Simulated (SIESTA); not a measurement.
# Sensitivity of a calculation on a (001) slab of PbTe (cut from a parent of space group no. 225; 4 atoms in the cell) to its settings

```yaml
crystal:
  lattice:
    - [4.56791, 0.00000, 0.00000]
    - [-4.56791, 4.56791, 0.00000]
    - [0.00000, 0.00000, 19.23000]
  atoms:
    - { symbol: Pb, position: [0.00638, 0.00369, 0.58440] }
    - { symbol: Pb, position: [0.99530, 0.50384, 0.41191] }
    - { symbol: Te, position: [0.01343, 0.50469, 0.58476] }
    - { symbol: Te, position: [0.98489, 0.98777, 0.41892] }
```

Base run A: LDA PW92, numerical atomic orbitals DZP, PseudoDojo LDA standard norm-conserving potentials (rewritten from UPF to PSML) in SIESTA 5.4.2, self-consistent single point.

Its settings: XC.functional = LDA; XC.authors = PW92; potentials = PseudoDojo LDA standard; PAO.BasisSize = DZP; PAO.EnergyShift = 0.01 Ry; MeshCutoff = 350 Ry; kgrid.MonkhorstPack = 6 4 1; OccupationFunction = FD; ElectronicTemperature = 0.1 eV; MaxSCFIterations = 150; SCF.Mixer.Method = Pulay; SCF.Mixer.Weight = 0.1; SCF.Mixer.History = 8; SCF.DM.Tolerance = 1.0E-05.

The starting cell has typed, rounded lattice constants, without a prior relaxation at this level. The slab is cut from that crystal, and its faces are unrelaxed. Its atoms were displaced at random. Spin-orbit coupling is off. Spin polarisation is off, though cut faces can carry moments; a gap of a slab can lie between surface states. Values carry the incompleteness of an atom-centred basis. In the base run, forces exceed 1 eV/Å.

ΔF is the free energy per atom less that of run A. A dash stands where there is no value to compare (another energy zero or no entropy term, no result, no spin, no clean gap, or a mesh too coarse for one). Absolute energies have different zeros for different potentials, functionals, Hubbard and dispersion terms and are not compared across them.

Runs:
- B: MeshCutoff: 350 Ry → 612 Ry
- C: SCF.DM.Tolerance: 1.0E-05 → default; SCF.DM.Converge: default → false; SCF.H.Converge: default → false; SCF.FreeE.Converge: default → true; SCF.FreeE.Tolerance: default → 1.0E-03 eV
- D: Slab.DipoleCorrection: default → vacuum
- E: vacuum of 3 angstrom (first run: 16 Å)
- F: XC.functional: LDA → GGA; XC.authors: PW92 → BLYP; pseudopotentials: PseudoDojo LDA standard → PseudoDojo PBE standard [GGA BLYP]
- G: XC.functional: LDA → VDW; XC.authors: PW92 → DRSLL; pseudopotentials: PseudoDojo LDA standard → PseudoDojo PBE standard [VDW DRSLL]
- H: lattice scaled in the plane by 0.985
- I: 3 x 1 x 1 supercell, mesh divided to match; kgrid.MonkhorstPack: 6 4 1 → 2 4 1
- J: PAO.SplitNorm: default → 0.2
- K: PAO.EnergyShift: 0.01 Ry → 0.005 Ry
- L: MaxSCFIterations: 150 → 300

| run | ΔF (meV/atom) | largest force (eV/Å) | gap on the mesh (eV) | k-points | valence electrons |
|---|---|---|---|---|---|
| A | 0.00 | 1.035 | 1.210 | 15 | 60 |
| B | 0.00 | 1.035 | 1.210 | 15 | 60 |
| C | 0.01 | 1.037 | 1.207 | 15 | 60 |
| D | 0.06 | 1.038 | 1.208 | 15 | 60 |
| E | -1077.2 | 0.989 | 2.004 | 15 | 60 |
| F | – | 0.568 | 1.132 | 15 | 60 |
| G | – | 0.556 | 1.125 | 15 | 60 |
| H | -6.3 | 0.951 | 1.044 | 15 | 60 |
| I | -0.01 | 1.035 | 1.210 | 6 | 180 |
| J | 9.2 | 1.048 | 1.217 | 15 | 60 |
| K | -453.5 | 0.976 | 1.168 | 15 | 60 |
| L | 0.00 | 1.035 | 1.210 | 15 | 60 |

Run H against A: The free energy falls by 6.3 meV/atom, the largest force goes from 1.035 to 0.951 eV/Å and the gap on the mesh goes from 1.210 to 1.044 eV.

Run E against A: The free energy falls by 1.08 eV/atom, the largest force goes from 1.035 to 0.989 eV/Å and the gap on the mesh goes from 1.210 to 2.004 eV. A vacuum of 3 Å is close to the layer spacing of the crystal, so the periodic images bond into nearly bulk PbTe and the run no longer describes a slab. One k-point across the layers is then too few: the mesh misses the band edges of the bulk at L, and 2.004 eV is not its true gap. The fall in energy is not only bonding either, since orbitals of the neighbouring images also fill in the incomplete basis, to which the energy is sensitive (run K).
